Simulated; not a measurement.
**A computed series for ZnS: response to strain**

Consider ZnS in the zinc blende structure (space group F-43m, No. 216; a = 5.443 Å). Axes: x, y, z lie along the cube axes.

Strains are applied to the cell and any free atomic positions relax; under biaxial strain the out-of-plane vector relaxes too.

Levels (PAW, earlier PAW set): PBE (420 eV, no spin-orbit coupling); r2SCAN (500 eV, no spin-orbit coupling).

The base cell above is that of PBE; each level relaxes its own structures.

```csv
case,"band gap, PBE","band gap, r2SCAN"
"biaxial strain +1.06 %, plane normal [001], relaxed out of plane",1.92 eV,(withheld)
"biaxial strain −3.61 %, plane normal [111], relaxed out of plane",2.02 eV,(withheld)
"biaxial strain +1.15 %, plane normal [111], relaxed out of plane",1.88 eV,(withheld)
isotropic strain +0.73 %,1.92 eV,2.60 eV
isotropic strain +2.41 %,1.71 eV,(withheld)
uniaxial strain ε_xx = −5.50 %,2.13 eV,2.83 eV
uniaxial strain ε_xx = −0.35 %,2.02 eV,2.70 eV
uniaxial strain ε_zz = −4.35 %,2.10 eV,(withheld)
tensor shear ε_xy = +0.99 %,1.96 eV,2.64 eV
tensor shear ε_xy = +0.57 %,1.98 eV,(withheld)
tensor shear ε_xy = −3.43 %,1.77 eV,2.42 eV
tensor shear ε_xy = +1.80 %,1.90 eV,2.57 eV
```

### Question
What belongs in the blanks?

### Answer

- biaxial strain +1.06 %, plane normal [001], relaxed out of plane, band gap, r2SCAN: 2.60 eV
- biaxial strain −3.61 %, plane normal [111], relaxed out of plane, band gap, r2SCAN: 2.69 eV
- biaxial strain +1.15 %, plane normal [111], relaxed out of plane, band gap, r2SCAN: 2.56 eV
- isotropic strain +2.41 %, band gap, r2SCAN: 2.37 eV
- uniaxial strain ε_zz = −4.35 %, band gap, r2SCAN: 2.80 eV
- tensor shear ε_xy = +0.57 %, band gap, r2SCAN: 2.66 eV

PBE lies below r2SCAN in every row, by 0.65 eV to 0.70 eV. Near ties aside, they put the cases in the same order.

Whether these cells are dynamically stable was not tested.
